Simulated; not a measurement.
Structure of molten Al₂₈O₄₂Mo (periodic cell): The frame is taken from the liquid, at a set temperature of 3000 K (mean kinetic temperature of the stretch 2988 K), run with the CHGNet potential and a short-range wall. O atoms were pushed apart under 1.9 Å during the dynamics, to hinder bonds among them. The volume is set by the preparation, not predicted. It is a model cell: composition and starting density were chosen by hand, and all elements were melted together. Formal charges leave 6 electrons over. Levels lie close to the Fermi energy in this frame, and no moments were tried. The stretch lasted under a few ps.

```
Al28MoO42
1.0
    9.20719     0.00000     0.00000
    0.00000     9.20719     0.00000
    0.00000     0.00000     9.20719
Al O Mo
28 42 1
Direct
  0.75570   0.68275   0.15777
  0.14589   0.45043   0.82296
  0.24311   0.61379   0.52987
  0.47071   0.50414   0.36258
  0.06927   0.19174   0.98709
  0.06542   0.29301   0.55178
  0.53155   0.87859   0.00736
  0.27910   0.98017   0.87764
  0.92046   0.06066   0.72549
  0.24959   0.06459   0.24313
  0.43169   0.26721   0.49572
  0.84837   0.39477   0.82379
  0.97824   0.82903   0.43430
  0.00845   0.10033   0.37850
  0.67142   0.05963   0.34349
  0.55030   0.79708   0.39071
  0.41379   0.28308   0.82718
  0.78592   0.71042   0.69027
  0.42764   0.64367   0.77034
  0.39453   0.60803   0.09216
  0.25072   0.97090   0.57999
  0.07101   0.79894   0.77852
  0.13498   0.42095   0.22484
  0.72065   0.34046   0.12261
  0.57282   0.94498   0.71986
  0.13800   0.77372   0.11188
  0.85734   0.99610   0.15582
  0.68493   0.24789   0.60522
  0.14680   0.78504   0.52962
  0.94804   0.07634   0.90582
  0.19082   0.61640   0.74981
  0.16412   0.95548   0.75450
  0.49775   0.02098   0.30144
  0.86371   0.26279   0.70055
  0.69343   0.43350   0.55522
  0.71842   0.34903   0.94408
  0.41324   0.88405   0.60385
  0.78679   0.18974   0.19825
  0.19498   0.36053   0.65320
  0.24044   0.19428   0.91802
  0.14780   0.94988   0.34232
  0.71403   0.04981   0.65931
  0.00579   0.35069   0.92917
  0.92230   0.86280   0.70857
  0.39692   0.48108   0.90662
  0.04461   0.11769   0.56503
  0.21630   0.96355   0.09021
  0.31899   0.41982   0.44335
  0.62957   0.75254   0.76817
  0.47231   0.01380   0.87407
  0.53157   0.39024   0.18756
  0.62161   0.20099   0.43921
  0.08040   0.49840   0.39320
  0.85098   0.69265   0.49592
  0.20275   0.57022   0.14407
  0.67003   0.63763   0.32184
  0.41139   0.70254   0.26650
  0.28478   0.15186   0.45552
  0.33507   0.73561   0.95398
  0.03210   0.72440   0.97232
  0.92356   0.76765   0.24445
  0.84997   0.97669   0.41542
  0.53770   0.28472   0.68891
  0.86613   0.51612   0.13728
  0.95632   0.29177   0.41546
  0.71127   0.93416   0.07368
  0.86783   0.56148   0.76108
  0.12736   0.21973   0.18932
  0.59194   0.68314   0.06235
  0.43283   0.60542   0.54416
  0.84496   0.48514   0.38597
```

All values below come from PBE, scalar-relativistic without spin-orbit coupling (plane waves to 420 eV, PAW). Sampling: the zone centre alone; Fermi-Dirac width 0.1 eV; no spin polarisation. One k-point is coarse where levels lie close to the Fermi energy, as here: forces can move by some tenths of an eV/Å on a denser mesh.

**Question.** What static pressure (without the ions' kinetic part) does the frame have on this sampling and cutoff?

**Answer.** 5.43 GPa

**Question.** Which atoms bear the largest forces, and how large is the r.m.s. force component?

**Answer.** Al8 (8.72 eV/Å along [0.38, 0.27, 0.88]), Al22 (7.81 eV/Å along [0.12, -0.87, 0.47]), O63 (7.29 eV/Å along [-0.97, 0.00, 0.25]), O46 (7.03 eV/Å along [0.08, -0.90, 0.43]), Al28 (6.83 eV/Å along [0.99, -0.11, -0.02]), O65 (5.62 eV/Å along [-0.69, -0.20, -0.69]), Al18 (5.04 eV/Å along [0.76, -0.28, -0.59]), O49 (4.97 eV/Å along [-0.91, 0.37, 0.18]). The r.m.s. component is 2.14 eV/Å.
